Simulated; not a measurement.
The starting structures come from a database of crystals and need not be the phases stable at ambient conditions.

Tunnelling through a barrier is set by its complex band structure: the current falls as exp(−2κd) with the smallest κ.

Input:

```
RbF
1.0
    3.98262     0.00000     0.00000
    0.00000     5.63228     0.00000
    1.99131     2.81614     1.99131
Rb F
1 1
Direct
  0.00000   0.00000   0.00000
  0.00000   0.50000   0.00000
```

The cell is taken as given.

Transport runs along the normal of the first two printed cell vectors, the (110) plane of the conventional cell.

The gap is the functional's own, uncorrected, and κ follows it; spin-orbit coupling is left out. Mid-gap means the computed energy nearest the middle.

Task: Estimate the band gap and the smallest decay constant κ at mid-gap that r2SCAN returns for this system.

Result: Gap 6.38 eV on a 16×16×16 mesh; κ = 0.508 1/Å, at the zone centre.
